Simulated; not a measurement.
Start of a relaxation of (Ba,Sr)Si2 alloy cell BaSrSi4 (BaSi2 type start), prepared with a machine-learned potential:

```yaml
crystal:
  lattice:
    - [0.00000, -6.57397, 0.00000]
    - [-8.79874, 0.00000, 0.00000]
    - [0.00000, 0.00000, -11.30468]
  atoms:
    - { symbol: Sr, position: [0.75000, 0.15741, 0.09528] }
    - { symbol: Ba, position: [0.25000, 0.82153, 0.91448] }
    - { symbol: Ba, position: [0.25000, 0.32153, 0.58552] }
    - { symbol: Sr, position: [0.75000, 0.65741, 0.40472] }
    - { symbol: Ba, position: [0.75000, 0.98712, 0.68493] }
    - { symbol: Sr, position: [0.25000, 0.02253, 0.30479] }
    - { symbol: Sr, position: [0.25000, 0.52252, 0.19521] }
    - { symbol: Ba, position: [0.75000, 0.48712, 0.81507] }
    - { symbol: Si, position: [0.43313, 0.18980, 0.86833] }
    - { symbol: Si, position: [0.56607, 0.81078, 0.16425] }
    - { symbol: Si, position: [0.56607, 0.31078, 0.33575] }
    - { symbol: Si, position: [0.43313, 0.68980, 0.63167] }
    - { symbol: Si, position: [0.06687, 0.68980, 0.63167] }
    - { symbol: Si, position: [0.93393, 0.31078, 0.33575] }
    - { symbol: Si, position: [0.93393, 0.81078, 0.16425] }
    - { symbol: Si, position: [0.06687, 0.18980, 0.86833] }
    - { symbol: Si, position: [0.25000, 0.70262, 0.44728] }
    - { symbol: Si, position: [0.75000, 0.30624, 0.52006] }
    - { symbol: Si, position: [0.75000, 0.80624, 0.97994] }
    - { symbol: Si, position: [0.25000, 0.20262, 0.05272] }
    - { symbol: Si, position: [0.25000, 0.91820, 0.58118] }
    - { symbol: Si, position: [0.75000, 0.08319, 0.39064] }
    - { symbol: Si, position: [0.75000, 0.58319, 0.10936] }
    - { symbol: Si, position: [0.25000, 0.41820, 0.91882] }
```

The numbers are results of PBE (plane waves to 420 eV, PAW), not measurements. No spin–orbit coupling. Its k-point mesh 3×3×2, Fermi–Dirac width 0.01 eV.

Held fixed: nothing of the cell; free forces relaxed under 0.03 eV/Å.

**Question.** What does it relax into, and how much energy is released?

**Answer.** The energy falls by 0.212 eV, and the end has space group Pmc2_1, which the start had and the run cannot lower.

```yaml
crystal:
  lattice:
    - [0.00000, -6.59271, 0.00000]
    - [-8.85798, 0.00000, 0.00000]
    - [0.00000, 0.00000, -11.31449]
  atoms:
    - { symbol: Sr, position: [0.75000, 0.14923, 0.09713] }
    - { symbol: Ba, position: [0.25000, 0.83852, 0.90740] }
    - { symbol: Ba, position: [0.25000, 0.33852, 0.59260] }
    - { symbol: Sr, position: [0.75000, 0.64923, 0.40287] }
    - { symbol: Ba, position: [0.75000, 0.98727, 0.69124] }
    - { symbol: Sr, position: [0.25000, 0.01607, 0.30447] }
    - { symbol: Sr, position: [0.25000, 0.51607, 0.19553] }
    - { symbol: Ba, position: [0.75000, 0.48727, 0.80876] }
    - { symbol: Si, position: [0.43259, 0.19435, 0.86363] }
    - { symbol: Si, position: [0.56669, 0.80614, 0.15488] }
    - { symbol: Si, position: [0.56669, 0.30614, 0.34512] }
    - { symbol: Si, position: [0.43259, 0.69435, 0.63637] }
    - { symbol: Si, position: [0.06741, 0.69435, 0.63637] }
    - { symbol: Si, position: [0.93331, 0.30614, 0.34512] }
    - { symbol: Si, position: [0.93331, 0.80614, 0.15488] }
    - { symbol: Si, position: [0.06741, 0.19435, 0.86363] }
    - { symbol: Si, position: [0.25000, 0.70154, 0.45226] }
    - { symbol: Si, position: [0.75000, 0.30549, 0.52891] }
    - { symbol: Si, position: [0.75000, 0.80549, 0.97109] }
    - { symbol: Si, position: [0.25000, 0.20154, 0.04774] }
    - { symbol: Si, position: [0.25000, 0.92049, 0.58298] }
    - { symbol: Si, position: [0.75000, 0.08042, 0.40379] }
    - { symbol: Si, position: [0.75000, 0.58042, 0.09621] }
    - { symbol: Si, position: [0.25000, 0.42049, 0.91702] }
```
